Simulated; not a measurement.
The parent structure is PtAs2 (space group Pa-3, No. 205; a = 5.980 Å). Axes: x, y, z lie along the cube axes.

Method: plane-wave PAW DFT at the PBEsol level (unnamed code 420 eV), no spin-orbit coupling, earlier PAW set.

A first run, uniaxial strain ε_yy = −1.05 %, gives secant values C11 ≈ 340 GPa and C12 ≈ 74 GPa from its stress. A second run applies isotropic strain +1.32 %.

Task: What does linear elasticity predict for the bulk modulus −ΔP/(ΔV/V₀) in the second run, and what does the run give?

Result: Linear elasticity: (C11 + 2 C12)/3 = 160 GPa. The run gives 140 GPa; any difference comes from nonlinear terms at these strains and numerical noise.

Stability against distortions was not tested.
